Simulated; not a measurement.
Consider the following.

End structure of H on the 1x1 (111) surface of fcc Au (the real clean face reconstructs), one in a 3x3 cell, started at the site 'bridge Au-Au (span 2.9 Å)':

```xyz
37
Lattice="8.8188 0.0000 0.0000 -4.4094 7.6373 0.0000 0.0000 0.0000 26.5000" Properties=species:S:1:pos:R:3 pbc="T T T"
Au     0.0000     1.6972     9.6496
Au    -1.4698     4.2429     9.6496
Au    -2.9396     6.7887     9.6496
Au     2.9396     1.6972     9.6496
Au     1.4698     4.2429     9.6496
Au     0.0000     6.7887     9.6496
Au     5.8792     1.6972     9.6496
Au     4.4094     4.2429     9.6496
Au     2.9396     6.7887     9.6496
Au     1.4698     0.8486    12.0651
Au     0.0000     3.3943    12.0651
Au    -1.4698     5.9401    12.0651
Au     4.4094     0.8486    12.0651
Au     2.9396     3.3943    12.0651
Au     1.4698     5.9401    12.0651
Au     7.3490     0.8486    12.0651
Au     5.8792     3.3943    12.0651
Au     4.4094     5.9401    12.0651
Au     0.0006     0.0003    14.4307
Au    -1.4484     2.5318    14.4587
Au    -2.9410     5.1170    14.4587
Au     2.9267    -0.0015    14.4445
Au     1.4620     2.5353    14.4445
Au    -0.0001     5.0914    14.4225
Au     5.8803     0.0070    14.4301
Au     4.4123     2.5474    14.4149
Au     2.9462     5.0890    14.4301
Au    -0.0285     1.7185    16.9548
Au    -1.4691     4.2433    16.8348
Au    -2.9353     6.7533    16.9548
Au     2.9787     1.7198    16.8356
Au     1.4635     4.2453    16.8410
Au    -0.0011     6.7820    16.8410
Au     5.8656     1.7023    16.8516
Au     4.4071     4.2286    16.8516
Au     2.9002     6.7660    16.8219
H      0.7408     0.4277    17.9158
```

Set-up: 37 atoms, 7.2 Å thick at the start under the adsorbate (thin: gaps and levels are the slab's own); mesh 4x4x1; 0.1 eV smearing; dipole correction on; 18 atoms held, the rest relaxed; symmetry of the start imposed; no spin, no spin-orbit, no U, no dispersion correction. At the end it is bonded to 2 Au. In PBE this state lies 0.05 eV over the lowest of the starts that converged ('hollow Au-Au-Au over Au at depth 4.8 Å').

A negative adsorption energy means that the adsorbate is more stable on the surface than in its reference.

Predict the work function of the top face from PBE run with an electronic-structure code.

5.11 eV

Give the adsorption energy against ½ H2(g) at the level PBE.

0.25 eV

Give the change of the step from the bottom to the top vacuum level, against the clean slab at the level PBE.

-0.012 eV

What change of the work function does PBE give?

-0.013 eV
